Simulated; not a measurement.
P on the Sr site + O vacancy (P_Sr+V_O) in rock-salt SrO (start: the Sr site; O 2.60 Å away; 64-site cell, 2×2×2 shifted sampling). Level of theory: PBE, PAW (plane waves to 420 eV). Total energies of the localised charge states, counted from that of charge +2, and their image corrections (point charge with alignment); the host's valence-band maximum lies at 7.603 eV on the cells' energy zero and its gap is 3.33 eV.

```json
[
 {"charge": "+2", "moment (μB)": "1.0", "E − E(first) (eV)": "0.000", "correction (eV)": "0.062"},
 {"charge": "+1", "moment (μB)": "not spin-polarised", "E − E(first) (eV)": "9.423", "correction (eV)": "-0.097"},
 {"charge": "0", "moment (μB)": "1.0", "E − E(first) (eV)": "19.675", "correction (eV)": "0.000"},
 {"charge": "−1", "moment (μB)": "not spin-polarised", "E − E(first) (eV)": "29.282", "correction (eV)": "0.285"}
]
```

Q: Derive the transition levels above the valence-band maximum and say which of them are thermodynamic.

A: A level is the Fermi energy at which two charges have equal formation energy: ε(q/q′) = [E(q′) + corr(q′) − E(q) − corr(q)] / (q − q′) − E_VBM.
ε(+2/+1) = [(9.423 + -0.097) − (0.000 + 0.062)] / 1 − 7.603 = 1.66 eV
ε(+1/0) = [(19.675 + 0.000) − (9.423 + -0.097)] / 1 − 7.603 = 2.75 eV
ε(0/−1) = [(29.282 + 0.285) − (19.675 + 0.000)] / 1 − 7.603 = 2.29 eV
Charge 0 lies above the lower envelope where its neighbours cross, so the level that counts is ε(+1/−1) = [(29.282 + 0.285) − (9.423 + -0.097)] / 2 − 7.603 = 2.52 eV.
Thermodynamic levels at least 0.1 eV inside the gap: (+2/+1) at 1.66 eV; (+1/−1) at 2.52 eV. They hold to tenths of an eV in this cell. Charges with a result: +2, +1, 0, −1. Others weren't obtained, and one of them could lie lower, also by skipping a charge. The geometries come from one start. Only the low-spin states in the table were tried: a triplet at +1 or −1, or a quartet at 0, could lie lower and shift the levels or make charge 0 stable. Flagged in the runs: a doubtful potential alignment, a strain field that reaches the edge of the cell.
